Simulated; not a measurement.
Fault energy along a straight shift: fcc Pd, (100) plane

A periodic column of 7 atoms of fcc Pd, 13.8 Å high, is shifted on one (100) plane along ½⟨110⟩ by a part s of the full lattice translation (2.79 Å), which needn't be a system on which this crystal slips. Atoms relax along the normal alone. The height of the cell is held, which stores elastic energy in the column and can raise γ by a tenth or more near the midpoint. γ counts from the perfect crystal, is rounded to 10 mJ/m² and is symmetric about s = 0.5. Two Fourier terms, γ = A·sin²(πs) + B·sin²(2πs), make γ/x = (A + 4B) - 4B·x a line in x = sin²(πs), since sin²(2πs) = 4x(1 - x). Level of theory: PBE (plane waves to 420 eV, PAW). All rows share a 15×15×3 k mesh and Fermi-Dirac smearing of 0.1 eV (energies taken to zero smearing), without spin polarisation or spin-orbit coupling. Tilting the cell moves the k points along the normal.

| s | x | γ/x (J/m²) | γ (mJ/m²) |
|---|---|---|---|
| 0.10 | 0.095 | 1.37 | 130 |
| 0.16 | 0.232 | 1.25 | 290 |
| 0.22 | 0.406 | 1.08 | 440 |
| 0.28 | 0.594 | 0.96 | 570 |
| 0.34 | 0.768 | 0.87 | 670 |
| 0.50 | 1.000 | ? | ? |

Taking a straight line for γ/x over the 5 complete rows: With u = x - 0.42, the rows have u = -0.32500, -0.18800, -0.01400, 0.17400, 0.34800. Means: u -0.0010000, γ/x 1.106. About the means, the sum of products is -0.22004 and the sum of squares of u is 0.29254; the slope is their ratio. Least squares gives γ/x = 1.105 - 0.752·u. Residuals (row less fit): 0.021, 0.004, -0.036, -0.014, 0.027; standard error 0.030 (degrees of freedom: 3). The slope is -4B, so B = 0.19 J/m².

Problem. What does the fit predict for γ/x at x = 1.000, and how far is the calculated value from it?

Solution. u = 0.58000, so γ/x = 1.105 - 0.752 × 0.58000 = 0.669 J/m². The calculation gives 0.77 J/m², 0.101 J/m² above the prediction (16.8 % of the range of γ/x in the table). The row lies outside the fitted rows, so this is an extrapolation.

A run at s = 0.41 isn't shown. The withheld row is the midpoint of the path, where γ/x = γ = A; a path off this straight line can cost less. Only series are tabulated that rise all the way to the midpoint and whose fitted rows scatter about the line by under 15 % of the table's range (standard error). Where residuals curve, a third Fourier term may be missing. Pd is near a magnetic instability, which these runs can't show.

Each row is one calculation, so residuals can be the form's limits or numerical noise.
